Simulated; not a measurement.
```yaml
crystal:
  lattice:
    - [16.50000, 0.00000, 0.00000]
    - [0.00000, 17.50000, 0.00000]
    - [0.00000, 0.00000, 5.20199]
  atoms:
    - { symbol: Si, position: [0.40722, 0.44949, 0.00389] }
    - { symbol: C, position: [0.40839, 0.45013, 0.36921] }
    - { symbol: Si, position: [0.40722, 0.55051, 0.50389] }
    - { symbol: C, position: [0.40839, 0.54987, 0.86921] }
    - { symbol: Si, position: [0.50000, 0.39898, 0.50389] }
    - { symbol: C, position: [0.50000, 0.40026, 0.86921] }
    - { symbol: Si, position: [0.50000, 0.60102, 0.00389] }
    - { symbol: C, position: [0.50000, 0.59974, 0.36921] }
    - { symbol: Si, position: [0.59278, 0.44949, 0.00389] }
    - { symbol: C, position: [0.59161, 0.45013, 0.36921] }
    - { symbol: Si, position: [0.59278, 0.55051, 0.50389] }
    - { symbol: C, position: [0.59161, 0.54987, 0.86921] }
    - { symbol: H, position: [0.33177, 0.40842, 0.92020] }
    - { symbol: H, position: [0.35345, 0.42022, 0.43576] }
    - { symbol: H, position: [0.33177, 0.59158, 0.42020] }
    - { symbol: H, position: [0.35345, 0.57978, 0.93576] }
    - { symbol: H, position: [0.50000, 0.31685, 0.42020] }
    - { symbol: H, position: [0.50000, 0.34045, 0.93576] }
    - { symbol: H, position: [0.50000, 0.68315, 0.92020] }
    - { symbol: H, position: [0.50000, 0.65955, 0.43576] }
    - { symbol: H, position: [0.66823, 0.40842, 0.92020] }
    - { symbol: H, position: [0.64655, 0.42022, 0.43576] }
    - { symbol: H, position: [0.66823, 0.59158, 0.42020] }
    - { symbol: H, position: [0.64655, 0.57978, 0.93576] }
```

Level of theory: PBE (plane waves to 420 eV, PAW). Mesh 1×1×6. No spin polarisation. Isolated but for its images some 11 Å away. An idealised model, cut from the bulk lattice. Symmetry and one short period hold its shape; lower forms weren't sought.

Question: Tabulate the two highest filled and two lowest empty levels along the axis, from the valence top.

Answer: 
| k (2π/c) | v2 (eV) | v1 (eV) | c1 (eV) | c2 (eV) |
|---|---|---|---|---|
| 0.000 | 0.00 | 0.00 | 4.68 | 4.75 |
| 0.042 | -0.01 | -0.01 | 4.71 | 4.75 |
| 0.083 | -0.03 | -0.03 | 4.77 | 4.77 |
| 0.125 | -0.06 | -0.06 | 4.79 | 4.87 |
| 0.167 | -0.11 | -0.11 | 4.81 | 5.01 |
| 0.208 | -0.16 | -0.16 | 4.84 | – |
| 0.250 | -0.23 | -0.23 | 4.87 | – |
| 0.292 | -0.30 | -0.30 | 4.91 | – |
| 0.333 | -0.40 | -0.40 | 4.97 | – |
| 0.375 | -0.51 | -0.51 | – | – |
| 0.417 | -0.65 | -0.65 | – | – |
| 0.458 | -0.81 | -0.81 | – | – |
| 0.500 | -0.99 | -0.99 | – | – |
A dash stands for levels within 1 eV of the vacuum level or above it.
